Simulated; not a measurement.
Take Ti in the hcp (Mg type) structure (space group P6_3/mmc, No. 194; a = 2.940 Å, c = 4.654 Å; relaxed with 0.1 eV smearing) as the base. Axes: x lies along a and z along c of the hexagonal cell.

Calculations: DFT with PBE, PAW potentials and a 420 eV plane-wave cutoff, no SOC.

Before the change:

Volume per atom: 17.42 Å³

One thing is altered: 2 GPa uniaxial compression along x; all other stress components relax to zero.

Predict the new volume per atom.

The volume per atom falls by 0.11 Å³, from 17.42 Å³ to 17.31 Å³.

Relaxations keep the symmetry that start and load share; stability was not tested. No spin polarisation for Ti.
